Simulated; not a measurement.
# BeCo: ↑↓ start, q = (1/2, 1/2, 1/2), 4 atoms

Base system: BeCo in the CsCl type structure (space group Pm-3m, No. 221; a = 2.566 Å; ferromagnetic).

It is then changed as follows: the moments start antiparallel in the pattern ↑↓ in a 4-atom cell (cell doubled with q = (1/2, 1/2, 1/2) in the reciprocal basis of the base), and the cell is relaxed again.

Calculations: unnamed code, PBEsol, PAW, cutoff 420 eV, without spin-orbit coupling. k-mesh 18×18×18 (Γ-centred); smearing 0.05 eV (Fermi–Dirac).

The volume per atom remains 8.45 Å³ and the shortest interatomic distance stays 2.222 Å. The energy is nearly the same and the band gap stays zero. The antiparallel order did not hold: the run ended in the ferromagnetic state of the base, in its 2-atom cell, and the largest site moment remains 0.37 μB. The equal energies thus say nothing about the antiparallel order.

Final structure:

```yaml
crystal:
  lattice:
    - [2.56587, 0.00000, 0.00000]
    - [0.00000, 2.56587, 0.00000]
    - [0.00000, 0.00000, 2.56587]
  atoms:
    - { symbol: Be, position: [0.00000, 0.00000, 0.00000] }
    - { symbol: Co, position: [0.50000, 0.50000, 0.50000] }
```

Other magnetic orders, which the real material may have, were not ruled out. Stability against distortions was not tested. Starting moments died away, wholly or in part, for ↑↓ start, q = (1/2, 1/2, 1/2), 4 atoms; another magnetic solution may exist.
